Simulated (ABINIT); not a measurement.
## Worked example: self-consistent single point of a (111) slab of WC (cut from a parent of space group no. 187; 8 atoms in the cell) in ABINIT

Method: PBE, PAW (JTH v2.0 PBE PAW) (plane waves; ABINIT 10.0.3).

This input was run:

```
# WC, JTH v2.0 PBE PAW
pp_dirpath "./"
pseudos "W.GGA_PBE-JTH.xml, C.GGA_PBE-JTH.xml"
acell 4.0692720000 4.0692731128 14.5402000000 Angstrom
rprim
         1.0000000000    0.0000000000    0.0000000000
         0.2298985529    0.9732145988    0.0000000000
         0.0000000000    0.0000000000    1.0000000000
natom 8
ntypat 2
znucl 74 6
typat 1 1 1 1 2 2 2 2
xred
         0.4160530000    0.4160530000    0.3884820000
         0.8116950000    0.8116950000    0.4776960000
         0.2073370000    0.2073370000    0.5669110000
         0.6029780000    0.6029780000    0.6561260000
         0.8848990000    0.5515660000    0.3438740000
         0.2805410000    0.9472080000    0.4330890000
         0.6761830000    0.3428490000    0.5223040000
         0.0718240000    0.7384910000    0.6115180000
ecut 42 Ry
pawecutdg 84 Ry
pawxcdev 0
occopt 3
tsmear 0.05 eV
nband 46
kptopt 1
ngkpt 5 5 1
nshiftk 1
shiftk 0 0 0
nstep 50
tolvrs 1.0e-08
diemac 10
prtwf 0
prtden 0
```

Log, with long lists cut:

```
 Symmetries : space group P1 (#  1); Bravais aP (primitive triclinic)

 -outvars: echo values of preprocessed input variables --------
            acell      7.6898096402E+00  7.6898117431E+00  2.7476995917E+01 Bohr
           diemac      1.00000000E+01
             ecut      2.10000000E+01 Hartree
              ixc     -101130
         kptrlatt        5    0    0      0    5    0      0    0    1
          kptrlen      3.84490482E+01
            natom           8
            nband          46
            ngfft          32      32     120
          ngfftdg          48      48     162
             nkpt          13
            nstep          50
             nsym           1
           ntypat           2
           occopt           3
        pawecutdg      4.20000000E+01 Hartree
         pawxcdev           0
            rprim      1.0000000000E+00  0.0000000000E+00  0.0000000000E+00
                       2.2989855290E-01  9.7321459880E-01  0.0000000000E+00
                       0.0000000000E+00  0.0000000000E+00  1.0000000000E+00
          spgroup           1
           tolvrs      1.00000000E-08
           tsmear      1.83746627E-03 Hartree
            typat      1  1  1  1  2  2  2  2
           useylm           1
             xred      4.1605300000E-01  4.1605300000E-01  3.8848200000E-01
                       8.1169500000E-01  8.1169500000E-01  4.7769600000E-01
                       2.0733700000E-01  2.0733700000E-01  5.6691100000E-01
                       6.0297800000E-01  6.0297800000E-01  6.5612600000E-01
                       8.8489900000E-01  5.5156600000E-01  3.4387400000E-01
                       2.8054100000E-01  9.4720800000E-01  4.3308900000E-01
                       6.7618300000E-01  3.4284900000E-01  5.2230400000E-01
                       7.1824000000E-02  7.3849100000E-01  6.1151800000E-01
            znucl       74.00000    6.00000

== DATASET  1 ==================================================================

 Real(R)+Recip(G) space primitive vectors, cartesian coordinates (Bohr,Bohr^-1):
 R(1)=  7.6898096  0.0000000  0.0000000  G(1)=  0.1300422 -0.0307194  0.0000000
 R(2)=  1.7678766  7.4838371  0.0000000  G(2)=  0.0000000  0.1336213  0.0000000
 R(3)=  0.0000000  0.0000000 27.4769959  G(3)=  0.0000000  0.0000000  0.0363941
 Unit cell volume ucvol=  1.5812814E+03 bohr^3
 Angles (23,13,12)=  9.00000000E+01  9.00000000E+01  7.67089008E+01 degrees

 Coarse grid specifications (used for wave-functions):

 getcut: wavevector=  0.0000  0.0000  0.0000  ngfft=  32  32 120
         ecut(hartree)=     21.000   => boxcut(ratio)=   2.01768

 Fine grid specifications (used for densities):

 getcut: wavevector=  0.0000  0.0000  0.0000  ngfft=  48  48 162
         ecut(hartree)=     42.000   => boxcut(ratio)=   2.02095

   1.48166806E+04                                ecore*ucvol(ha*bohr**3)

_setup2: Arith. and geom. avg. npw (full set) are    7267.640    7267.617

--- !BeginCycle
solver: {iscf: 17, nstep: 50, nline: 4, wfoptalg: 10, }
tolerances: {tolvrs: 1.00E-08, }
...

     iter   Etot(hartree)      deltaE(h)  residm     nres2
 ETOT  1  -294.76869595568    -2.948E+02 1.326E+00 2.320E+01
 ETOT  2  -298.91286608634    -4.144E+00 1.666E-02 1.602E+01
 ETOT  3  -298.90233008577     1.054E-02 1.238E-02 1.445E+01
 ETOT  4  -298.86227999700     4.005E-02 1.015E-02 1.210E+01
 ETOT  5  -298.83014656036     3.213E-02 2.502E-03 1.090E+00
 ETOT  6  -298.82682814082     3.318E-03 2.335E-03 7.196E-01
   [... 17 lines left out ...]
 ETOT 24  -298.81968183154    -1.012E-07 1.734E-05 1.060E-07
 ETOT 25  -298.81968186355    -3.201E-08 1.404E-05 5.136E-08
 ETOT 26  -298.81968187074    -7.186E-09 1.332E-05 4.281E-08
 ETOT 27  -298.81968188196    -1.123E-08 1.103E-05 2.657E-08
 ETOT 28  -298.81968189503    -1.306E-08 1.083E-05 7.214E-09

 At SCF step   28       nres2   =  7.21E-09 < tolvrs=  1.00E-08 =>converged.

 Cartesian components of stress tensor (hartree/bohr^3)
  sigma(1 1)=  3.34287832E-04  sigma(3 2)= -8.88044950E-06
  sigma(2 2)=  2.54189949E-04  sigma(3 1)= -2.73774703E-05
  sigma(3 3)=  1.96477639E-04  sigma(2 1)=  6.04803775E-05

 ----iterations are completed or convergence reached----

 reduced coordinates (array xred) for    8 atoms
       0.416053000000      0.416053000000      0.388482000000
       0.811695000000      0.811695000000      0.477696000000
       0.207337000000      0.207337000000      0.566911000000
       0.602978000000      0.602978000000      0.656126000000
       0.884899000000      0.551566000000      0.343874000000
       0.280541000000      0.947208000000      0.433089000000
       0.676183000000      0.342849000000      0.522304000000
       0.071824000000      0.738491000000      0.611518000000
 cartesian forces (eV/Angstrom) at end:
    1     -0.72887818724939     1.59220113228753    -0.89947558714818
    2      0.15628980051343    -0.76954570513323    -0.46216118948015
    3      0.19841003714824    -0.61472264410325     0.15183828166351
    4     -0.17240306469376     0.66072968584904    -2.78556854094367
    5     -0.20454186062101    -1.13387896381829     1.79610404567570
    6      0.77667365062476     0.24490380755414     0.78195394713595
    7     -0.43046307688532     0.42810086166526     0.86407461623353
    8      0.40491270116305    -0.40778817430120     0.55323442686333
 frms,max,avg= 9.3432900E-01 2.7855685E+00   1.022E-03  2.091E-04  6.487E-04 e/A
 length scales=  7.689809640220  7.689811743107 27.476995917384 bohr
              =  4.069272000000  4.069273112800 14.540200000000 angstroms
 Fermi (or HOMO) energy (hartree) =   0.03172   Average Vxc (hartree)=  -0.23898
 Eigenvalues (hartree) for nkpt=  13  k points:
 kpt#   1, nband= 46, wtk=  0.04000, kpt=  0.0000  0.0000  0.0000 (reduced coord)
  -2.70550   -2.70403   -2.69504   -2.69177   -1.39898   -1.39540   -1.39473   -1.38918
  -1.38611   -1.38532   -1.38217   -1.37892   -1.37818   -1.37467   -1.37201   -1.37087
  -0.46423   -0.38042   -0.37345   -0.32122   -0.18022   -0.17713   -0.17224   -0.14032
  -0.12941   -0.11031   -0.10617   -0.08980   -0.07473   -0.06556   -0.03810   -0.02873
  -0.02035   -0.01560    0.00946    0.03150    0.05075    0.05312    0.08826    0.10134
   0.11563    0.13242    0.14211    0.15929    0.17955    0.19548
      occupation numbers for kpt#   1
   2.00000    2.00000    2.00000    2.00000    2.00000    2.00000    2.00000    2.00000
   2.00000    2.00000    2.00000    2.00000    2.00000    2.00000    2.00000    2.00000
   2.00000    2.00000    2.00000    2.00000    2.00000    2.00000    2.00000    2.00000
   2.00000    2.00000    2.00000    2.00000    2.00000    2.00000    2.00000    2.00000
   2.00000    2.00000    1.99999    1.06198    0.00006    0.00002    0.00000    0.00000
   0.00000    0.00000    0.00000    0.00000    0.00000    0.00000
 prteigrs : prtvol=0 or 1, do not print more k-points.

--- !EnergyTerms
comment             : Components of total free energy in Hartree
kinetic             :  3.96561101284052E+01
hartree             :  5.57606425440901E+02
xc                  : -3.88391353639697E+01
Ewald energy        :  2.91815693182494E+02
psp_core            :  9.37004677773654E+00
local_psp           : -1.17546377532334E+03
spherical_terms     :  1.70367496987673E+01
internal            : -2.98817885459010E+02
'-kT*entropy'       : -1.80880729550117E-03
total_energy        : -2.98819694266306E+02
total_energy_eV     : -8.13129740560829E+03
...

-Cartesian components of stress tensor (GPa)         [Pressure= -7.6981E+00 GPa]
- sigma(1 1)=  9.83508590E+00  sigma(3 2)= -2.61271801E-01
- sigma(2 2)=  7.47852523E+00  sigma(3 1)= -8.05472850E-01
- sigma(3 3)=  5.78057074E+00  sigma(2 1)=  1.77939384E+00

 Calculation completed.
```

The run converged in 28 iterations.

The starting cell comes from a database of computed structures (which also holds hypothetical and non-ambient phases and stackings), without a prior relaxation at this level. The slab is cut from that crystal, and its faces are unrelaxed. Its lattice was rescaled in the plane by a random factor within 2.5 % of one. Spin polarisation is off. The two faces of this cut differ, and no dipole correction was used. Forces in this geometry exceed 1 eV/Å.

Cost on one core of a shared machine: roughly 7 min.
